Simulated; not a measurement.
# NaI under a change: biaxial strain +2.50 %, plane normal [001], relaxed out of plane

The reference is NaI in the rock salt structure (space group Fm-3m, No. 225; a = 6.402 Å). Axes: x, y, z lie along the cube axes.

One thing is altered: tensile biaxial strain of 2.50 % in the plane normal to [001], as in epitaxy on a mismatched substrate; the out-of-plane cell vector and the atoms relax.

The values are results of PBEsol (plane waves to 420 eV, PAW, no SOC), not measurements. Settings: 9×9×9 k-points, 0.05 eV Fermi–Dirac smearing.

- Space group = I4/mmm (No. 139) (base Fm-3m (No. 225))
- Shortest interatomic distance = 5.989 bohr (base 6.049 bohr)
- Energy relative to the base (free energy F) = +4.6 meV/atom
- Pressure (mean of the normal stresses, compression positive) = -0.56 GPa (base 0.01 GPa)
- Band gap = 3.48 eV (base 3.60 eV)
- Gap character = direct at Γ (base direct at Γ)
- Electron mass = 0.26 mₑ (at Γ) (base 0.26 mₑ (at Γ))
- Valence-band top at Γ (three highest levels, from the VBM) = 0.00, 0.00, -0.05 eV (base 0.00, 0.00, 0.00 eV)
- Valley order (the lowest conduction-band minima on the path, energy above the VBM, named in the base's zone) = Γ 3.48 eV; X along [001] 4.41 eV; X along [100] 4.45 eV; L along [1-1-1] 4.94 eV (base Γ 3.60 eV; X along ⟨100⟩ 4.47 eV; L along ⟨111⟩ 4.96 eV)
- Out-of-plane strain = -0.99 %
- Ratio −ε⊥/ε∥ = 0.40
- Mean in-plane stress (compression positive) = -0.8 GPa

Final structure (turned so that z lies along the plane normal):

```
NaI
1.0
    4.64015     0.00000     0.00000
    0.00000     4.64015     0.00000
    2.32007    -2.32007     3.16925
Na I
1 1
Direct
  0.00000   0.00000   0.00000
  0.50000   0.50000   0.00000
```

With I present, leaving out spin-orbit coupling can change the band edges. Effective masses come from finite differences of ±0.01 Å⁻¹. No phonon test of stability was made. k-point labels follow each cell's own Brillouin zone.

The program is a code for electronic structure.
